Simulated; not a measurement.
Abridged output:

```
Pseudopotential: Pd, paw, valence charge 18
Pseudopotential: Pb, paw, valence charge 14
Pseudopotential: I, paw, valence charge 17
Crystal: 12 atoms, lattice volume = 472.451 Å³
Basis set: ecut = 500 eV, 12025 PW (Γ), exchange–correlation on 216×216×150 points (27 copies of the dense FFT grid, shifted against one another)
Bands: 110, of which v1, the nominal top of the filled ones, is band 98 counted from 1 (97 counted from 0)
Symmetry: 12 space group operations
k-points: 37 of 252
Functional: x = r2scan, c = r2scan + rvv10(b = 11.95, C = 0.0093); τ floored in thin density (d = 2e-4 eV/Å³)
SCF iter   1: F=—  HF=-102957.347629 eV  |F-HF|=—  |Δ(HF+E_count)|=         —  Δρ=1.70e-2  dr2=1.41e0  dr2_τ=3.18e-2  ethr=7.07e-4  ⟨swp⟩=2.8  Hψ=20091  notcnv=0
SCF iter   2: F=—  HF=-102957.888753 eV  |F-HF|=—  |Δ(HF+E_count)|=   5.41e-1  Δρ=1.07e-2  dr2=1.12e0  dr2_τ=1.48e-2  ethr=7.07e-4  ⟨swp⟩=5.4  Hψ=8905  notcnv=0
SCF 1 converged in 14 iterations: F = -102957.606513 eV  dr2 = 3.33e-10
SCF converged after 14 iterations
Free energy (F): -102957.606513 eV
Internal energy: -102957.506719 eV  (E = F + TS)
E sigma→0 (E₀):  -102957.556616 eV
Entropy (-TS):   -0.099794 eV (-8.316 meV/atom)
Fermi energy:    6.303341 eV
--- Forces (eV/Å), atoms counted from 1 ---
  atom   1  Pd     0.00000000     0.00000000     0.00000000
  atom   2  Pb     0.00000000    -0.00000000     0.00000000
  atom   3  Pb    -0.00000000     0.00000000     0.00000000
  atom   4  Pb     0.00000000     0.00000000     0.00000000
  atom   5  I     -0.00000000     0.00201680    -0.00018777
  atom   6  I      0.00174660    -0.00100840    -0.00018777
  atom   7  I      0.00000000    -0.00000000     0.00120461
  atom   8  I     -0.00174660    -0.00100840    -0.00018777
  atom   9  I      0.00174660     0.00100840     0.00018777
  atom  10  I     -0.00000000     0.00000000    -0.00120461
  atom  11  I     -0.00174660     0.00100840     0.00018777
  atom  12  I      0.00000000    -0.00201680     0.00018777
--- Stress (GPa, compression-positive) ---
       -0.002230       0.000000      -0.000000
        0.000000      -0.002230       0.000000
       -0.000000       0.000000       0.000602
  P = ⅓ Tr σ = -0.0013 GPa (-0.013 kbar)
```

Q: What was computed, and what are the main results?

A: PdPb3I8, 12 atoms in the cell, with the program, r2SCAN+rVV10, PAW, cutoff 500 eV, without spin-orbit coupling, earlier PAW set. The last SCF converged to F = -102957.606513 eV, or -8579.8005 eV per atom, at a pressure of 0.00 GPa. The total energy compares only with runs of the same code, potentials and settings.

Each cell is one ordered arrangement of few atoms, which overstates ordering effects compared with a random alloy. With I and Pb present, leaving out spin-orbit coupling can change the band edges. Whether these cells are dynamically stable was not tested. The final runs are not spin-polarised. The cell was made from PbI2 by this change: x(Pd) = 0.25, 12 atoms, P-3m1. PdPb3I8 has a high density of states at the Fermi level and may be magnetic at this level.
